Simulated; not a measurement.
We consider SnS (F-43m, No. 216; start mp-10013; another space group than a measured phase of this formula), described by G0W0@HSE06 (hard PAW, contour deformation).

The same calculation (at the PBEsol cell, 32.208 Å³/atom) with different numerical settings; throughout: k mesh 2×2×2:

| run | response cutoff (eV) | empty bands | quasiparticle gap on the mesh (eV) | quasiparticle gap at Γ (eV) | rough time |
|---|---|---|---|---|---|
| 1 | 100 | 269 | 1.575 | 5.845 | 70 core-s |
| 2 | 150 | 494 | 1.641 | 5.897 | 3 core-min |
| 3 | 200 | 760 | 1.679 | 5.931 | 9 core-min |
| 4 | 250 | 1062 | 1.700 | 5.950 | 20 core-min |
| 5 | 300 | 1396 | 1.711 | 5.960 | 20 core-min |

In the column quasiparticle gap on the mesh (eV) the first row differs from the last by -0.136 and the next to last by -0.011.

The last row is no converged limit: other settings stay fixed.

Spin–orbit coupling is not included.

Note: filled d or f shells below the valence bands can shift G0W0 gaps through exchange with them, which wasn't tested here. Note: GW on a hybrid start was not checked against another program.

A start named mp-… is a Materials Project structure, which can be a computed phase never made.

The program is a code for electronic structure.
